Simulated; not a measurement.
Consider Pt in the fcc (Cu type) structure (space group Fm-3m, No. 225; a = 3.9721 Å; relaxed with 0.1 eV smearing). Axes: x, y, z lie along the cube axes.

The change: compressive biaxial strain of 2.48 % in the plane normal to [111], as in epitaxy on a mismatched substrate; the out-of-plane cell vector and the atoms relax.

Levels (PAW): PBE (420 eV, scalar-relativistic without spin-orbit coupling); PBE+SOC (420 eV, spin-orbit coupling included).

The geometry is relaxed with PBE.

PBE pressure: 6.2 GPa

Question: How does going to PBE+SOC change the pressure?

Answer: The pressure increases by 0.3 GPa (6.2 GPa → 6.5 GPa).

Single points use the geometry relaxed with PBE. The spin-orbit shifts are approximate. Stability against distortions was not tested. The runs without spin-orbit coupling are not spin-polarised.
